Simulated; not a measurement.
## YN, response to strain

Take YN in the rock salt structure (space group Fm-3m, No. 225) as the base.

```yaml
crystal:
  lattice:
    - [0.00000, 2.42808, 2.42808]
    - [2.42808, 0.00000, 2.42808]
    - [2.42808, 2.42808, 0.00000]
  atoms:
    - { symbol: Y, position: [0.00000, 0.00000, 0.00000] }
    - { symbol: N, position: [0.50000, 0.50000, 0.50000] }
```

Cartesian axes are those of the cell as printed.

Strains are applied to the cell and any free atomic positions relax; under biaxial strain the out-of-plane vector relaxes too.

Levels (PAW): PBEsol (420 eV, spin-orbit coupling left out); r2SCAN (500 eV, no SOC).

Band gaps by level, all at the geometries relaxed with PBEsol:

```tsv
case	PBEsol	r2SCAN
base	0.08 eV	0.54 eV
biaxial strain −3.46 %, plane normal [110], relaxed out of plane	zero	0.27 eV
isotropic strain +4.92 %	0.30 eV	0.75 eV
uniaxial strain ε_xx = −2.13 %	zero	0.38 eV
uniaxial strain ε_yy = −5.35 %	zero	0.08 eV
```

Single points use the geometry relaxed with PBEsol. All final runs use a Γ-centred 12×12×12 mesh. No phonon test of stability was made. The base started in P3_121 and relaxed to Fm-3m at this level. All final runs are without spin polarisation. The zero or small gap of YN can change with the level of theory.
